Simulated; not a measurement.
The reference is KBr in the rock salt structure (space group Fm-3m, No. 225).

```yaml
crystal:
  lattice:
    - [0.00000, 3.35273, 3.35273]
    - [3.35273, 0.00000, 3.35273]
    - [3.35273, 3.35273, 0.00000]
  atoms:
    - { symbol: K, position: [0.00000, 0.00000, 0.00000] }
    - { symbol: Br, position: [0.50000, 0.50000, 0.50000] }
```

Cartesian axes are those of the cell as printed.

The values are results of plane-wave PAW DFT at the PBE level (unnamed code 420 eV), scalar-relativistic without spin-orbit coupling, not measurements.

Strains are applied to the cell and any free atomic positions relax; under biaxial strain the out-of-plane vector relaxes too.

One change was made to it. Results:

```csv
quantity,base,after
shortest interatomic distance,3.353 Å,3.348 Å
"valence-band top at Γ (three highest levels, from the VBM)","0.00, 0.00, 0.00 eV","0.00, 0.00, -0.02 eV"
electron mass,0.39 mₑ (at Γ),0.39 mₑ (at Γ)
gap character,direct at Γ,direct at Γ
```

**Question.** Name the change that was made.
A. biaxial strain +0.83 %, plane normal [111], relaxed out of plane
B. biaxial strain −0.42 %, plane normal [111], relaxed out of plane
C. biaxial strain −2.08 %, plane normal [111], relaxed out of plane
D. biaxial strain +2.08 %, plane normal [111], relaxed out of plane

**Answer.** B, biaxial strain −0.42 %, plane normal [111], relaxed out of plane. For comparison, the valence-band top at Γ in the other runs: biaxial strain +0.83 %, plane normal [111], relaxed out of plane gives 0.00, -0.03, -0.03 eV; biaxial strain +2.08 %, plane normal [111], relaxed out of plane gives 0.00, -0.08, -0.08 eV; biaxial strain −2.08 %, plane normal [111], relaxed out of plane gives 0.00, 0.00, -0.09 eV.

Effective masses come from finite differences of ±0.01 Å⁻¹. No phonon test of stability was made. Labels are those of the standard path for the cell's own space group.
